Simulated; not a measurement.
Data:

End structure of a constructed model of the (111) surface of silicon, (√3x√3)R30° B adatom at H3 (bottom of the slab: 3 H on 3 bottom sites):

```xyz
28
Lattice="5.8018 3.3497 0.0000 -5.8018 3.3497 0.0000 0.0000 0.0000 29.0000" Properties=species:S:1:pos:R:3 pbc="T T T"
Si     0.0000     0.0000     9.6609
Si    -1.9339     3.3497     9.6609
Si     1.9339     3.3497     9.6609
Si    -3.8679     2.2331    10.4504
Si     0.0000     2.2331    10.4504
Si     3.8679     2.2331    10.4504
Si    -3.8558     2.2261    12.8129
Si    -0.0121     2.2261    12.8129
Si     3.8679     2.2471    12.8129
Si    -1.9339     1.1166    13.6685
Si     1.9339     1.1166    13.5719
Si     0.0000     4.4662    13.5719
Si    -1.9339     1.1166    16.0781
Si     1.9339     1.1166    15.9222
Si     0.0000     4.4662    15.9222
Si     0.0529    -0.0305    16.7629
Si    -1.9339     3.4108    16.7629
Si     1.8810     3.3191    16.7629
Si     0.1152    -0.0665    19.1275
Si    -1.9339     3.4827    19.1275
Si     1.8187     3.2832    19.1275
Si    -3.6492     2.1069    20.0063
Si    -0.2187     2.1069    20.0063
Si     3.8679     2.4857    20.0063
H      0.0145    -0.0083     8.1569
H     -1.9339     3.3664     8.1569
H      1.9195     3.3413     8.1569
B     -1.9339     1.1166    20.7955
```

Set-up: 28 atoms, 12.6 Å thick at the start with caps and adatoms (thin: gaps and levels are the slab's own); mesh 5x5x1; 0.025 eV smearing; dipole correction on; single point; on the structure that PBE left under its start's symmetry; no spin (no spin-polarised run to compare, though such a face may carry moments), no spin-orbit, no U. The slab shows no gap on its mesh. In PBE it lies 0.46 eV a 1x1 cell over the lowest computed structure of the same composition ((√3x√3)R30° B adatom at T4).

Give the work function of the top face at the level r2SCAN, at the PBE geometry run with an electronic-structure code.

5.13 eV
